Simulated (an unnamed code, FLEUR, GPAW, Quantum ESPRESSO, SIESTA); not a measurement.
Code comparison for ZrCrF6 (Fm-3m, 8 atoms in the cell)

Self-consistent single point, at a second geometry (lattice scaled by 0.98). First geometry:

```yaml
crystal:
  lattice:
    - [0.00000, 4.11266, 4.11266]
    - [4.11266, 0.00000, 4.11266]
    - [4.11266, 4.11266, 0.00000]
  atoms:
    - { symbol: Zr, position: [0.50000, 0.50000, 0.50000] }
    - { symbol: Cr, position: [0.00000, 0.00000, 0.00000], spin: 3.0 }
    - { symbol: F, position: [0.74565, 0.25435, 0.74565] }
    - { symbol: F, position: [0.25435, 0.74565, 0.25435] }
    - { symbol: F, position: [0.74565, 0.25435, 0.25435] }
    - { symbol: F, position: [0.25435, 0.74565, 0.74565] }
    - { symbol: F, position: [0.74565, 0.74565, 0.25435] }
    - { symbol: F, position: [0.25435, 0.25435, 0.74565] }
```
(The spins are starting values, not results.)

Shared settings, as the unnamed code writes them: kpoints.mp_grid.grid = 5 5 5; scf.occupations.method = fermi_dirac; scf.occupations.width = 0.1 eV. Potentials and cutoffs stand in the table.

```json
[
 {"code": "Quantum ESPRESSO", "model": "PBEsol, PseudoDojo standard norm-conserving (PBESOL) pseudopotentials", "ΔF from the first geometry (meV/atom)": "4.8", "pressure (GPa)": "3.96", "largest force (eV/Å)": "0.548", "size of the net moment (μB/atom)": "0.50", "cutoff": "95 Ry"},
 {"code": "unnamed code", "model": "PBEsol, PAW files made with PBE", "ΔF from the first geometry (meV/atom)": "5.7", "pressure (GPa)": "3.80", "largest force (eV/Å)": "0.564", "size of the net moment (μB/atom)": "0.50", "cutoff": "default"},
 {"code": "FLEUR", "model": "PBEsol, all-electron FLAPW (FLEUR), scalar-relativistic valence", "ΔF from the first geometry (meV/atom)": "2.9", "pressure (GPa)": "–", "largest force (eV/Å)": "–", "size of the net moment (μB/atom)": "0.50", "cutoff": "Kmax 4.8 1/bohr"},
 {"code": "SIESTA", "model": "GGA PBEsol, numerical atomic orbitals TZP, PseudoDojo PBEsol standard norm-conserving potentials (rewritten from UPF to PSML)", "ΔF from the first geometry (meV/atom)": "-15.5", "pressure (GPa)": "0.88", "largest force (eV/Å)": "0.657", "size of the net moment (μB/atom)": "0.50", "cutoff": "grid 300 Ry"},
 {"code": "GPAW", "model": "PBEsol, GPAW PAW datasets PBEsol (made by gpaw-setup)", "ΔF from the first geometry (meV/atom)": "3.7", "pressure (GPa)": "–", "largest force (eV/Å)": "0.302", "size of the net moment (μB/atom)": "0.50", "cutoff": "900 eV"}
]
```

A dash marks a value that a program does not give, or that is left out as unsure.

On the unnamed code's run: with one magnetic atom in the cell only a parallel order is possible.

The spread over the programs that give each value: ΔF from the first geometry within 21.2 meV/atom; pressure within 3.08 GPa; largest force within 0.355 eV/Å; size of the net moment within 0.00 μB/atom.

SIESTA uses small atom-centred bases, whose incompleteness enters pressures, forces and empty levels differently from a plane-wave cutoff. FLEUR treats all electrons, but the usual bases taken here (sphere radii, linearisation, local orbitals, empty states) were not tested for convergence, so the values are no reference for the others. The unnamed code's pressure is given at a fixed set of plane waves, as the other plane-wave codes print theirs; with its correction for the finite basis it is 4.14 GPa (the shift of 0.34 GPa shows how far the cutoff is from converged). The pressure of GPAW is left out: its cutoff lies under the one at which its stress was checked. In the pressure, SIESTA (by 3.00) lies more than 1 GPa from the median of the plane-wave programs. In the force vectors, SIESTA (by 0.109) and GPAW (by 0.246) lie more than 0.08 eV/Å from the median of the plane-wave programs.

The starting cell comes from a database of computed structures (which also holds hypothetical and non-ambient phases and stackings), without a prior relaxation at this level. Its lattice was rescaled by a random factor within 2.5 % of one. For this run, on top of that: lattice scaled by 0.98.

Left out of this page: Elk (unsound by tests on forces, stress, charge or solver warnings).

Keys are those of the unnamed code.
